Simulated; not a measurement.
# Ge under a change: C on a Ge site

The reference is a 16-atom supercell of Ge in the diamond structure (space group Fd-3m, No. 227; a = 5.762 Å) at its relaxed geometry.

It is then changed as follows: one Ge atom is replaced by C, atoms relaxed at fixed cell, starting from a slightly rattled geometry.

Computed with PBE (PAW, spin-orbit coupling left out), earlier PAW set. k-mesh 5×5×5 (Γ-centred); smearing 0.05 eV (Fermi–Dirac).

```tsv
quantity	base	changed	shift
pressure	0.0 GPa	-3.7 GPa	-3.7 GPa
largest displacement of a host atom from its site in the perfect cell	–	0.27 Å	–
mean distance from the defect site to its nearest host atoms	2.50 Å	2.23 Å	-0.27 Å
```

The cell is small, so the values are those of an ordered compound at a high defect concentration; dilute-limit values will differ. All final runs are without spin polarisation. The defect cell is not spin-polarised.
